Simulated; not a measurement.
Consider WSi2 (space group I4/mmm, No. 139; a = 3.202 Å, c = 7.818 Å; relaxed with 0.1 eV smearing). Axes: x, y, z lie along a, b, c of the conventional cell.

Method: PBEsol/PAW, no spin-orbit coupling.

Base values:

```
Item                            Result
-----------------------------  -------
Pressure                       0.0 GPa
Shortest interatomic distance  2.588 Å
```

Perturbation: uniaxial strain ε_xx = +3.00 %, all other strain components held at zero; the atoms relax in the strained cell.

Task: What happens to the energy relative to the base, pressure and shortest interatomic distance?

Result: The energy rises by 16 meV/atom; the pressure (mean of the normal stresses, compression positive) goes from zero to -6.1 GPa; the shortest interatomic distance shrinks by 0.007 Å, from 2.588 Å to 2.581 Å.

Stability against distortions was not tested. All final runs are without spin polarisation.
